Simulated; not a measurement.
Surface energy of the (321) surface of fcc Pt in its 1x1 cell, outermost plane spacing 0.53 Å in the ideal cut, worked from total energies, which count from the potentials' own zero.

All values below come from r2SCAN, at the PBE geometry (plane waves to 500 eV, PAW).

Set-up: 20 atoms, 10.1 Å thick at the start (thin: gaps and levels are the slab's own); mesh 8x6x1; 0.1 eV smearing; dipole correction on; single point; on the structure that PBE left under its start's symmetry; no spin, no spin-orbit, no U.

```csv
quantity,value
"slab, Pt20",-250728.2227 eV
"bulk cell, Pt, on the slab's in-plane mesh",-12536.7826 eV
area of one face,29.486 Å²
```

Question: What surface energy follows, as the mean over the slab's two faces?

Answer: the slab holds N = 20 bulk cells, so E(slab) − N·E(bulk) = 7.430 eV. Divided by 2A = 58.97 Å² this is 126.0 meV/Å², and with 1 eV/Å² = 16.02 J/m², γ = 2.02 J/m².
